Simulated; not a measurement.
Some atoms of an NVE trajectory of MoS2 (2H layers), cell Mo32S64, started from the crystal [in the run: it stayed crystalline; mean temperature 953 K (target 940 K); density 4.85 g/cm³, volume +3 % from the start crystal's]; time step 2.0 fs, velocity Verlet. All values below come from PBE + D3(BJ) (plane waves, PAW). On the run's last frame a denser k-mesh moved the forces by 0.031 eV/Å rms, the static pressure by -0.35 GPa and the free energy by -14 meV/atom, which is about how far such values are converged.

| atom | mass (u) | x y z (Å) | v (Å/fs) | F (eV/Å) |
|---|---|---|---|---|
| S18 | 32.060 | 1.30098 10.10160 11.11547 | 0.002644 -0.006290 0.007277 | 2.0455 0.1429 -0.5163 |
| S31 | 32.060 | 4.66216 4.59245 8.03154 | -0.005655 -0.000553 -0.002321 | -0.1554 -1.5479 0.2276 |
| S32 | 32.060 | 3.13476 3.68267 1.76998 | 0.006556 -0.000401 -0.003025 | 0.9717 -0.3097 -0.9958 |
| S40 | 32.060 | 4.85011 6.34295 1.75856 | -0.001729 -0.001232 0.001081 | -0.9040 -0.6161 0.1841 |
| Mo47 | 95.950 | 3.13601 9.05180 9.70990 | -0.000544 -0.001572 -0.002914 | -1.6273 2.4911 0.6990 |
| S61 | 32.060 | 7.95490 6.28695 4.80700 | -0.001565 0.000395 -0.008896 | 0.3039 0.1879 -0.4345 |
| S74 | 32.060 | 9.20572 1.73579 11.02458 | -0.006530 -0.000687 0.001816 | 1.9713 0.5584 0.2695 |
| S85 | 32.060 | 11.19818 6.51540 4.88123 | 0.005978 0.004450 -0.005299 | -0.5340 -0.9921 -1.4995 |

Task: Give their positions one step later.

Result: x' = x + vΔt + FΔt²/(2m), with 1 eV/(Å·u) = 0.0096485 Å/fs².
```csv
atom,x' y' z' (Å)
S18,1.30750 10.08911 11.12972
S31,4.65076 4.59041 8.02704
S32,3.14846 3.68168 1.76333
S40,4.84611 6.34011 1.76084
Mo47,3.13460 9.04916 9.70421
S61,7.95195 6.28786 4.78895
S74,9.19385 1.73475 11.02838
S85,11.20981 6.52371 4.86973
```
